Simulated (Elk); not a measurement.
Worked example: self-consistent single point of Na (Im-3m, 1 atom in the cell) in Elk.

Computed with PBE, all-electron FP-LAPW, Elk's shipped species files, default APW+lo basis in Elk 10.2.4.

The change in words: lattice scaled by 0.98; swidth: 0.00367493 Ha → 0.00183747 Ha; ngridk: 11 11 11 → 14 14 14. Reference geometry:
```
CELL_PARAMETERS angstrom
     -2.14065     2.14065     2.14065
      2.14065    -2.14065     2.14065
      2.14065     2.14065    -2.14065
ATOMIC_POSITIONS crystal
  Na 0.00000 0.00000 0.00000
```

Reference input (self-consistent single point, DFT, PBE, all-electron FP-LAPW, Elk's shipped species files, default APW+lo basis): xctype = 20; rgkmax = 7; stype = 3; swidth = 0.00367493 Ha; ngridk = 11 11 11. This run's input differs from it in these lines:

```diff
@@ -13,3 +13,3 @@
 swidth
-  0.00367493
+  0.00183747
 
@@ -19,5 +19,5 @@
 avec
-   -2.1406500000    2.1406500000    2.1406500000
-    2.1406500000   -2.1406500000    2.1406500000
-    2.1406500000    2.1406500000   -2.1406500000
+   -2.0978370000    2.0978370000    2.0978370000
+    2.0978370000   -2.0978370000    2.0978370000
+    2.0978370000    2.0978370000   -2.0978370000
 
@@ -33,3 +33,3 @@
 ngridk
-  11 11 11
+  14 14 14
```

Output (repeated stretches shortened):

```
│ Self-consistent loop started │
│ Loop number : 1 │
 total energy                :     -162.624318655
│ Loop number : 2 │
 total energy                :     -162.622356604
RMS change in Kohn-Sham potential (target) :    1.105245455     (  0.1000000000E-05)
Absolute change in total energy (target)   :   0.1962051776E-02 (  0.1000000000E-03)
│ Loop number : 3 │
 total energy                :     -162.544093777
RMS change in Kohn-Sham potential (target) :   0.5897991012     (  0.1000000000E-05)
Absolute change in total energy (target)   :   0.7875333937E-01 (  0.1000000000E-03)
│ Loop number : 4 │
   [... lines left out ...]
Absolute change in total energy (target)   :   0.6013786228E-03 (  0.1000000000E-03)
│ Loop number : 10 │
 total energy                :     -162.465105110
RMS change in Kohn-Sham potential (target) :   0.7150764916E-05 (  0.1000000000E-05)
Absolute change in total energy (target)   :   0.1546033399E-03 (  0.1000000000E-03)
│ Loop number : 11 │
 total energy                :     -162.465103077
RMS change in Kohn-Sham potential (target) :   0.6145670464E-06 (  0.1000000000E-05)
Absolute change in total energy (target)   :   0.4068364942E-04 (  0.1000000000E-03)
Convergence targets achieved

│ Loop number : 12 │

Energies :
 Fermi                       :     0.112584391718E-01
 total energy                :     -162.465103551

Density of states at Fermi energy :    15.58052816
 (states/Hartree/unit cell)

Estimated indirect band gap :   0.2984938312E-02
 from k-point     72 to k-point     29
Estimated direct band gap   :   0.8839135426E-01
 at k-point     48

Charges :
 core                        :    2.000000000
 valence                     :    9.000000000
 interstitial                :   0.9573734463
 muffin-tins (core leakage)
  species :    1 (Na)
   atom    1                 :    10.04262655     (  0.6661338148E-15)
 total in muffin-tins        :    10.04262655
 total calculated charge     :    10.99962105
 total charge                :    11.00000000
 error                       :   0.3789463892E-03

│ Self-consistent loop stopped │
```

The run converged in 12 iterations. The count includes the last loop, which Elk runs after its targets are met. Against the reference run the free energy rises by 3.5 meV/atom. This isn't the effect of compression alone, since the smearing and k-mesh changed too: extrapolated to zero smearing, the energy falls instead, from -4420.8969 to -4420.8985 eV. That small fall still mixes compression with the change of k-mesh, whose error can be as large. The density of states at the Fermi energy also hangs on mesh and smearing: it rises from 11.5 to 15.6 states/Hartree, where compression alone should lower it.

The starting cell has typed, rounded lattice constants, without a prior relaxation at this level. Its lattice was rescaled by up to half a per cent. For this run, on top of that: lattice scaled by 0.98. Values depend on the basis (sphere radii, cutoffs, local orbitals), which need not be converged. The log's line on a gap gives a spacing of levels on this mesh, which the program prints for metals too.
